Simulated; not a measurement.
**A computed series for Ag: response to strain**

Start from Ag in the fcc (Cu type) structure (space group Fm-3m, No. 225; a = 4.054 Å; relaxed with 0.1 eV smearing). Axes: x, y, z lie along the cube axes.

Strains are applied to the cell and any free atomic positions relax; under biaxial strain the out-of-plane vector relaxes too.

Levels (PAW, earlier PAW set): PBEsol (420 eV, scalar-relativistic without spin-orbit coupling); r2SCAN (500 eV, no spin-orbit coupling); PBEsol+SOC (420 eV, spin-orbit coupling included).

Pressures by level, all at the geometries relaxed with PBEsol:

```json
[
 {"case": "base", "PBEsol": "0.0 GPa", "r2SCAN": "4.2 GPa", "PBEsol+SOC": "-0.2 GPa"},
 {"case": "biaxial strain +2.01 %, plane normal [001], relaxed out of plane", "PBEsol": "-1.0 GPa", "r2SCAN": "?", "PBEsol+SOC": "-1.1 GPa"},
 {"case": "biaxial strain +3.69 %, plane normal [110], relaxed out of plane", "PBEsol": "-4.1 GPa", "r2SCAN": "-0.2 GPa", "PBEsol+SOC": "-4.2 GPa"},
 {"case": "isotropic strain +1.24 %", "PBEsol": "-4.0 GPa", "r2SCAN": "0.0 GPa", "PBEsol+SOC": "-4.1 GPa"},
 {"case": "uniaxial strain ε_xx = +0.99 %", "PBEsol": "-1.1 GPa", "r2SCAN": "?", "PBEsol+SOC": "-1.3 GPa"},
 {"case": "uniaxial strain ε_yy = −0.86 %", "PBEsol": "1.1 GPa", "r2SCAN": "?", "PBEsol+SOC": "0.9 GPa"}
]
```

Question: Complete the table.

Answer: 
- biaxial strain +2.01 %, plane normal [001], relaxed out of plane, r2SCAN: 3.2 GPa
- uniaxial strain ε_xx = +0.99 %, r2SCAN: 3.0 GPa
- uniaxial strain ε_yy = −0.86 %, r2SCAN: 5.4 GPa

A biaxial case was relaxed in a doubled cell and then solved in the primitive one. Single points use the geometry relaxed with PBEsol. Their cutoffs differ, which shifts pressures a little. The spin-orbit shifts are approximate. Whether these cells are dynamically stable was not tested.
